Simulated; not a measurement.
**O on the 1x1 (110) surface of bcc Mo, one in a 2x2 cell, started at the site 'bridge Mo-Mo (span 2.7 Å)'**

Computed with PBE (plane waves to 420 eV, PAW).

Set-up: 17 atoms, 6.5 Å thick at the start under the adsorbate (thin: gaps and levels are the slab's own); mesh 6x6x1; 0.1 eV smearing; dipole correction on; 8 atoms held, the rest relaxed; held to the start's symmetry, so lower structures may exist; no spin, no spin-orbit, no U, no dispersion correction. At the end it is bonded to 2 Mo. In PBE this state lies 0.66 eV over the lowest of the starts that converged ('hollow Mo-Mo-Mo').

The adsorption energy against ½ O2(g) comes out as -3.52 eV, the work function of the top face is 5.02 eV and the change of the work function is 0.43 eV. The change of the step from the bottom to the top vacuum level, against the clean slab comes out as 0.47 eV and the energy released by relaxation is 1.23 eV. The height of the binding atom over the mean of the host atoms within 0.3 Å of the top one comes out as 1.442 Å. The nearest host atoms of the binding atom comes out as Mo at 1.94 Å, Mo at 1.94 Å, Mo at 3.10 Å and the largest move of a host atom comes out as 0.14 Å. The cost is roughly 21 core-minutes.

A negative adsorption energy means that the adsorbate is more stable on the surface than in its reference.
